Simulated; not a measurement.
Seebeck coefficient (μV/K, mean over directions) of p-type KMgF3 (Pm-3m) against carrier density, PBEsol, rigid bands run with an electronic-structure code. Computed gap 7.12 eV; densities at which minority carriers matter at this gap, or further valleys turn the trend, are left out. Conductivity mass 3.8 mₑ (harmonic mean over directions), N_v = 1.3e21 cm⁻³ at 300 K.

| hole density | 300 K | 500 K |
|---|---|---|
| 1e16 cm⁻³ | ___ | 1250 |
| 1e17 cm⁻³ | 1006 | 1052 |
| 1e18 cm⁻³ | 808 | 853 |
| 3e18 cm⁻³ | 713 | 758 |
| 1e19 cm⁻³ | 609 | 655 |
| 3e19 cm⁻³ | 515 | 560 |
| 1e20 cm⁻³ | 411 | 456 |
| 3e20 cm⁻³ | ___ | 362 |
| 1e21 cm⁻³ | 214 | ___ |

Task: What belongs in the gaps?

Result: 
- 1e16 cm⁻³, 300 K: 1205
- 3e20 cm⁻³, 300 K: 317
- 1e21 cm⁻³, 500 K: 258

Rigid bands with a gap fixed in temperature, one relaxation time for all states, no polarons or phonon drag, and whether or not such doping can be reached. Spin-orbit coupling is left out; where it splits the top of the valence band, N_v and the p-type Seebeck coefficient come out somewhat high without it.

Formula and space group known from diffraction (Crystallography Open Database), not checked to be the room-temperature form: KMgF3 (Pm-3m).
